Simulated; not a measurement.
Br on the 1x1 (110) surface of bcc W, one in a 1x1 cell, energies for each (7.2 Å²). Neighbouring Br atoms are only 2.8 Å apart, so the energies include the repulsion between them. Energies are against ½ Br2(g), without zero-point or thermal terms; each row is named by its start.

Calculation: PBE (plane waves to 420 eV, PAW).

Set-up: 5 atoms, 6.6 Å thick at the start under the adsorbate (thin: gaps and levels are the slab's own); mesh 12x12x1; 0.1 eV smearing; dipole correction on; 2 atoms held, the rest relaxed; each run with such symmetry as its start has; no spin, no spin-orbit, no U, no dispersion correction.

A negative adsorption energy means that the adsorbate is more stable on the surface than in its reference. Heights count from the host atoms within 0.3 Å of the top one.

```csv
starting site,E_ads (eV),height (Å),nearest host atom (Å),bonded to,Δ work function (eV),lateral drift (Å)
top W,-0.39,2.60,W 2.60,W,-0.72,0.0
hollow W-W-W,___,___,W 2.59,3 W,-1.27,0.1
bridge W-W (span 2.8 Å),-0.22,___,W 2.65,2 W,-1.09,0.0
bridge W-W (span 3.2 Å) (the adsorbate is not bonded to the surface),0.21,3.82,W 4.14,none within bonding distance,0.64,0.0
```

Q: What belongs in the gaps?

A: 
- hollow W-W-W, E_ads (eV): -0.12
- hollow W-W-W, height (Å): 2.10
- bridge W-W (span 2.8 Å), height (Å): 2.26
